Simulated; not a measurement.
Structures of equal composition on the (100) surface of rock-salt TaC: W on all Ta sites of the second plane; W on all Ta sites of the top plane. The slabs share one bottom face, and each structure is named by its start. These are constructed structures in small cells; real faces may alloy, dewet or reconstruct in larger ones, and not all known structures of the face are among them. Slabs of about 14 Å with all that they carry, Fermi-Dirac smearing of 0.1 eV. Bottom of the slabs: a bare face, its two planes held. Relaxed from the named starts with such symmetry as they have, on meshes of like density; energies extrapolated to zero smearing; no spin-orbit coupling, no U. Spin-polarised runs, if any, are marked in brackets, and their order is one that fits the cell; the others ran without spin.

Host crystal: rock-salt TaC, a metal or without a clear band gap (PBE).

Computed with PBE (plane waves to 420 eV, PAW).

Order them by energy per 1x1 cell (lowest first) at the level PBE.

W on all Ta sites of the top plane (0.000 eV), W on all Ta sites of the second plane (0.021 eV)
